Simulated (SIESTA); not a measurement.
## A self-consistent single point of CdNi2O4 (I4_1/amd, 14 atoms in the cell) with SIESTA

Method: GGA PBEsol+U, numerical atomic orbitals DZP, PseudoDojo PBEsol standard norm-conserving potentials (rewritten from UPF to PSML) (SIESTA 5.4.2).

Input as run:

```
# files in the folder: Cd.psml Ni.psml O.psml (PseudoDojo PBEsol standard)
SystemName  Cd(NiO2)2
SystemLabel siesta

NumberOfAtoms                14
NumberOfSpecies              3
%block ChemicalSpeciesLabel
  1 48 Cd
  2 28 Ni
  3 8 O
%endblock ChemicalSpeciesLabel
LatticeConstant              1.0 Bohr
%block LatticeVectors
    -5.525621549    5.525621549    8.865145557
     5.525621549   -5.525621549    8.865145557
     5.525621549    5.525621549   -8.865145557
%endblock LatticeVectors
AtomicCoordinatesFormat      Bohr
%block AtomicCoordinatesAndAtomicSpecies
     0.000000000    0.000000000    0.000000000  1
    -0.000000000    5.525621549    4.432572778  1
     5.525621549    2.762810775    2.216286389  2
     2.762810775    5.525621549   -2.216286389  2
     0.000000000    2.762810775   11.081431946  2
     2.762810775    0.000000000    6.648859168  2
     3.164523461   -0.000000000    2.622841964  3
     5.525621549    3.164523461   -1.809730814  3
     7.886719637   -0.000000000    2.622841964  3
     0.000000000    2.361098088    7.055414743  3
     3.164523461    5.525621549    1.809730814  3
     5.525621549    2.361098088    6.242303592  3
     2.361098088    0.000000000   10.674876371  3
     5.525621549   -2.361098088    6.242303592  3
%endblock AtomicCoordinatesAndAtomicSpecies

XC.functional                GGA
XC.authors                   PBEsol
PAO.BasisSize                DZP
PAO.EnergyShift              0.01 Ry
MeshCutoff                   350 Ry
%block kgrid.MonkhorstPack
    7   0   0  0.0
    0   7   0  0.0
    0   0   7  0.0
%endblock kgrid.MonkhorstPack
OccupationFunction           FD
ElectronicTemperature        100.0 meV
Spin                         polarized
%block DM.InitSpin
  1 +0.00
  2 +0.00
  3 +2.00
  4 +2.00
  5 +2.00
  6 +2.00
  7 +0.00
  8 +0.00
  9 +0.00
  10 +0.00
  11 +0.00
  12 +0.00
  13 +0.00
  14 +0.00
%endblock DM.InitSpin
DFTU.ProjectorGenerationMethod 2
DFTU.CutoffNorm              0.9
DFTU.FirstIteration          true
%block DFTU.proj
  Ni 1
  n=3 2
  6.20 0.00
  0.00 0.00
%endblock DFTU.proj

MaxSCFIterations             150
SCF.Mixer.Method             Broyden
SCF.Mixer.Weight             0.1
SCF.Mixer.History            6
SCF.DM.Tolerance             1.0E-04
Diag.ParallelOverK           true
WriteForces                  true
Charge.Mulliken              end
```

The program printed (abridged):

```
reinit: Reading from file input.fdf

reinit: System Name: Cd(NiO2)2
reinit: System Label: siesta

NOTE on units for spin output:
{S} is the spin magnetic moment, in units of the Bohr magneton,
assuming a g-factor for the electron spin of exactly 2.
The spin magnetic moment is then numerically equal to the charge inbalance,
in units of electrons, between the spin-up and -down channels.

coor:   Atomic-coordinates input format  =     Cartesian coordinates
coor:                                            (in Bohr units)

siesta: Atomic coordinates (Bohr) and species
siesta:      0.00000   0.00000   0.00000  1        1
siesta:     -0.00000   5.52562   4.43257  1        2
siesta:      5.52562   2.76281   2.21629  2        3
siesta:      2.76281   5.52562  -2.21629  2        4
siesta:      0.00000   2.76281  11.08143  2        5
siesta:      2.76281   0.00000   6.64886  2        6
siesta:      3.16452  -0.00000   2.62284  3        7
siesta:      5.52562   3.16452  -1.80973  3        8
siesta:      7.88672  -0.00000   2.62284  3        9
siesta:      0.00000   2.36110   7.05541  3       10
siesta:      3.16452   5.52562   1.80973  3       11
siesta:      5.52562   2.36110   6.24230  3       12
siesta:      2.36110   0.00000  10.67488  3       13
siesta:      5.52562  -2.36110   6.24230  3       14

siesta: System type = bulk

initatomlists: Number of atoms, orbitals, and projectors:     14   218   212

siesta: ******************** Simulation parameters ****************************
redata: Spin configuration                          = collinear
redata: Time-Reversal Symmetry                      = T
redata: Number of Atomic Species                    =        3
redata: Mesh Cutoff                                 =   350.0000 Ry
redata: Net charge of the system                    =     0.0000 |e|
redata: Min. number of SCF Iter                     =        0
   [... lines left out ...]

                        Single-point calculation

superc: Internal auxiliary supercell:     5 x     5 x     5  =     125
superc: Number of atoms, orbitals, and projectors:   1750  27250  26500

outcell: Unit cell vectors (Ang):
       -2.924033    2.924033    4.691233
        2.924033   -2.924033    4.691233
        2.924033    2.924033   -4.691233

outcell: Cell vector modules (Ang)   :    6.253607    6.253607    6.253607
outcell: Cell angles (23,13,12) (deg):    124.2459    124.2459     82.7908
outcell: Cell volume (Ang**3)        :    160.4396
new_DM -- step:     1
Initializing Density Matrix...

Attempting to read DM from file... Failed...
initDM: WARNING: atom 1 has a closed-shell and cannot be polarized
initDM: WARNING: atom 2 has a closed-shell and cannot be polarized
DM filled with atomic data (user-defined):

InitMesh: MESH = 72 x 72 x 54 = 279936
InitMesh: Mesh cutoff (required, used) =   350.000   424.586 Ry
hubbard_term: recalculating local occupations    1
hubbard_term: maximum change in local occup.    0.930357
hubbard_term: recalculating Hamiltonian

stepf: Fermi-Dirac step function
hubbard_term: recalculating local occupations    1
hubbard_term: maximum change in local occup.    0.439984
hubbard_term: recalculating Hamiltonian
        iscf     Eharris(eV)        E_KS(eV)     FreeEng(eV)     dDmax    Ef(eV) dHmax(eV)
   scf:    1   -31119.664038   -31259.107979   -31259.673659  0.595780 -1.449240 28.288020
     spin moment: {S} , |S| = {        0.0        0.0   12.37968 }    12.37968
   scf:    2   -31344.901539   -31306.844563   -31307.343805  0.194250 -3.176495 16.415321
     spin moment: {S} , |S| = {        0.0        0.0   11.99880 }    11.99880
   scf:    3   -31269.650925   -31321.226853   -31321.570713  0.298390 -4.740900 11.023844
     spin moment: {S} , |S| = {        0.0        0.0    5.24447 }     5.24447
   scf:    4   -31329.904631   -31325.680143   -31326.055914  0.024367 -4.718275  9.212631
     spin moment: {S} , |S| = {        0.0        0.0    5.69057 }     5.69057
   scf:    5   -31302.023112   -31315.274603   -31315.563328  0.074348 -4.776972 13.765953
     spin moment: {S} , |S| = {        0.0        0.0    4.72864 }     4.72864
   scf:    6   -31341.379845   -31334.863646   -31335.330971  0.137123 -4.698452  2.131431
   [... lines left out ...]
hubbard_term: maximum change in local occup.    0.000691
   scf:   95   -31340.789645   -31340.789727   -31340.856053  0.000342 -4.666945  0.002177
     spin moment: {S} , |S| = {        0.0        0.0    4.00030 }     4.00030
hubbard_term: recalculating local occupations   61
hubbard_term: maximum change in local occup.    0.000854
   scf:   96   -31340.789425   -31340.789472   -31340.855847  0.000153 -4.666964  0.001498
     spin moment: {S} , |S| = {        0.0        0.0    4.00030 }     4.00030
hubbard_term: recalculating local occupations   62
hubbard_term: maximum change in local occup.    0.000879
   scf:   97   -31340.789348   -31340.789364   -31340.855756  0.000024 -4.666962  0.001234
     spin moment: {S} , |S| = {        0.0        0.0    4.00030 }     4.00030
hubbard_term: recalculating local occupations   63
hubbard_term: maximum change in local occup.    0.000856
   scf:   98   -31340.789299   -31340.789304   -31340.855701  0.000035 -4.666953  0.000981
     spin moment: {S} , |S| = {        0.0        0.0    4.00030 }     4.00030
SCF Convergence by DM+H criterion
max |DM_out - DM_in|         :     0.0000354773
max |H_out - H_in|      (eV) :     0.0009812199
DFT+U population converged by dTol_pop criteria:
max |pop(DFT+U)_i - pop(DFT+U)_j|:     0.0008563279
SCF cycle converged after 98 iterations

Using DM_out to compute the final energy and forces
hubbard_term: recalculating local occupations   64
hubbard_term: maximum change in local occup.    0.000856
hubbard_term: recalculating Hamiltonian and forces

siesta: E_KS(eV) =           -31340.7903

siesta: E_KS - E_eggbox =    -31340.7903

siesta: Atomic forces (eV/Ang):
     1   -0.001754    0.001754   -0.000019
     2    0.001754   -0.001754    0.000019
     3    0.000000    0.000000    0.000000
     4   -0.000000    0.000000    0.000000
     5    0.000000    0.000000    0.000000
     6   -0.000000    0.000000    0.000000
     7   -0.207379   -0.006240   -0.149699
     8   -0.006247   -0.207397   -0.149546
     9    0.210754    0.005483   -0.153447
    10    0.005476    0.210769   -0.153291
    11   -0.210754   -0.005483    0.153447
    12    0.006247    0.207397    0.149546
    13    0.207379    0.006240    0.149699
    14   -0.005476   -0.210769    0.153291
   Tot    0.000000    0.000000    0.000001
   Max    0.210769
   Res    0.112720    sqrt( Sum f_i^2 / 3N )
   Max    0.210769    constrained

Stress tensor Voigt[x,y,z,yz,xz,xy] (kbar):       84.64       84.64      101.22        0.48        0.48       -1.16
(Free)E + p*V (eV/cell)   -31349.8858
Target enthalpy (eV/cell)   -31340.8567

siesta: Program's energy decomposition (eV):
siesta: Ebs     =     -4917.659253
siesta: Eions   =     42034.982061
siesta: Ena     =      3902.599575
siesta: Ekin    =     14378.072068
siesta: Enl     =     -3266.156083
siesta: Eso     =         0.000000
siesta: Edftu   =        12.899641
siesta: DEna    =       167.612513
siesta: DUscf   =        10.261690
siesta: DUext   =         0.000000
siesta: Ex      =     -4240.978362
siesta: Ec      =      -270.119322
siesta: Exc     =     -4511.097684
siesta: Eharris =    -31340.789299
siesta: Etot    =    -31340.790341
siesta: FreeEng =    -31340.856738

   [... lines left out ...]
siesta: Cell volume =        160.439587 Ang**3
siesta:         -90.16581894        -96.76650903  kBar
   [... lines left out ...]
   6  8.043   0.994   0.354  -0.105   0.999   1.002   1.000   0.123   0.144
              0.133   0.314   0.964   0.187   0.958   0.965  -0.028   0.015

             -0.020   0.024   0.021

Species: O
Atom  Qatom  Qorb
               2s      2s      2py     2pz     2px     2py     2pz     2px
               3Pdxy   3Pdyz   3Pdz2   3Pdxz   3Pdx2-y2
   7  3.315   0.856   0.024   0.833   0.850   0.853  -0.036  -0.043  -0.046
              0.005   0.005   0.004   0.005   0.005
   8  3.315   0.856   0.024   0.853   0.850   0.833  -0.046  -0.043  -0.036
   [... 13 lines left out ...]

mulliken: Qtot =       78.000

Mulliken Atomic Populations:
Atom #   charge [q] valence [e]      Sz [e]  Species
     1     0.657211   19.342789    0.036320  Cd
     2     0.657211   19.342789    0.036320  Cd
     3     0.632840   17.367160    1.280295  Ni
     4     0.632949   17.367051    1.280410  Ni
     5     0.632949   17.367051    1.280352  Ni
     6     0.632840   17.367160    1.280357  Ni
     7    -0.480731    6.480731   -0.149241  O
     8    -0.480731    6.480731   -0.149255  O
     9    -0.480769    6.480769   -0.149182  O
    10    -0.480769    6.480769   -0.149197  O
    11    -0.480769    6.480769   -0.149182  O
    12    -0.480731    6.480731   -0.149255  O
    13    -0.480731    6.480731   -0.149241  O
    14    -0.480769    6.480769   -0.149197  O
 Total     0.000000                4.000302
```

The run converged in 98 iterations.

The starting cell comes from a database of computed structures (which also holds hypothetical and non-ambient phases and stackings), without a prior relaxation at this level. Its lattice was rescaled by a random factor within 2.5 % of one. The magnetic order is the one reached from the typed start; others were not searched systematically. With U or open f shells several self-consistent states can exist. Values carry the incompleteness of an atom-centred basis. With a pressure of about -9 GPa the cell is away from its equilibrium volume at this level.

Cost on one core of a shared machine: roughly 40 min.
